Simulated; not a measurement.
A stack in vacuum: ZnO-ML (1×1) on WSe2 (1×1), started at antiparallel, shifted by (2/3,1/3) (WSe2 trigonal-prismatic (1H); facing atoms over hollows or bridges; ZnO-ML a predicted or substrate-bound sheet, here free; layers strained to one cell).

Levels used, each named beside its values: PBE+D3(BJ) (plane waves to 420 eV, PAW); HSE06 (plane waves to 420 eV, PAW). Geometries and values that name no level are of the first. No spin–orbit coupling; with elements this heavy it can move edges by tenths of an eV. Its k-point mesh 12×12×1, Fermi–Dirac width 0.01 eV. HSE06 ran on meshes of its own (9×9×1); its edges and gaps are taken over the mesh and over extra points off it, mostly where PBE has its edges. A dipole correction is on.

Question: Predict its spacing, binding, gap and band alignment.

Answer: The gap between facing atomic planes comes out as 2.96 Å, the step of the vacuum level across the stack (top less bottom) comes out as +0.07 eV and the in-plane strain of ZnO-ML against the same sheet relaxed alone comes out as +0.4 %. The interaction energy of the frozen layers is -27.3 meV/Å². The interaction energy without the D3 term at this geometry is +2.5 meV/Å² and the PBE gap over the mesh and listed points off it is 1.65 eV, direct. The valence and conduction edges under the vacuum level of the lower face comes out as 5.05 and 3.40 eV, the HSE06 gap at the same geometry is 2.12 eV and the valence and conduction offsets, upper less lower, from the shift of the potential inside the sheets is -0.18 and -0.18 eV. The pair of offsets from the separate layers' vacuum levels comes out as -0.07 and -0.08 eV. Taken alone, both pairs of offsets would make the alignment type II (staggered), but they leave out the mixing of the layers' states. The stack's own PBE bands don't bear it out: a conduction edge of ZnO-ML 0.18 eV below that of WSe2 would make the gap clearly smaller than that of WSe2 alone (1.66 eV), yet it is practically the same, and direct.
